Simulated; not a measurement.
We consider SnS (F-43m, No. 216, 2 atoms in the cell; start mp-10013; another space group than a measured phase of this formula), described by HSE06 form with 20 % exact exchange (PAW).

Numerical settings: plane-wave cutoff 460 eV, 8×8×8 k mesh, Fermi–Dirac smearing 0.01 eV, scalar-relativistic PAW data made under PBE.

Cell (relaxed with PBEsol):

```yaml
crystal:
  lattice:
    - [0.00000, 3.20926, 3.20926]
    - [3.20926, 0.00000, 3.20926]
    - [3.20926, 3.20926, 0.00000]
  atoms:
    - { symbol: Sn, position: [0.00000, 0.00000, 0.00000] }
    - { symbol: S, position: [0.25000, 0.25000, 0.25000] }
```

Q: Estimate the band gap, smallest direct gap on the k points sampled and direct gap at Γ that the calculation returns.

A: 
- band gap: 0.27 eV (on the SCF k mesh)
- smallest direct gap on the k points sampled: 0.97 eV
- direct gap at Γ: 5.09 eV

Note: cell and atoms aren't relaxed at this level (pressure 1.5 GPa).

Spin–orbit coupling is not included.

Computed values are for the static lattice.

Cost on a shared machine: very roughly 4 core-minutes.

A start named mp-… is a Materials Project structure, which need not be a measured phase.

The program is a quantum-chemistry and plane-wave code.
